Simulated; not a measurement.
Consider La2O3 (space group P-3m1, No. 164; a = 3.9061 Å, c = 6.0400 Å).

It is then changed as follows: a hydrostatic pressure of 7 GPa.

Levels (PAW): PBEsol (420 eV, spin-orbit coupling left out); r2SCAN (500 eV, no SOC); HSE06 (420 eV, without spin-orbit coupling).

At the geometry relaxed with PBEsol, these levels gave the following band gaps, in shuffled order: (a) 4.21 eV, (b) 5.27 eV, (c) 3.75 eV.

Q: Match each gap to its level.

A: (a) r2SCAN; (b) HSE06; (c) PBEsol.

Single points use the geometry relaxed with PBEsol. HSE06 was sampled on its mesh, a few special points and the semilocal edge points, so its gap is an upper bound. Load acts through the strain it causes; cell and atoms are relaxed under it. No phonon test of stability was made. No other phases were tried under pressure.
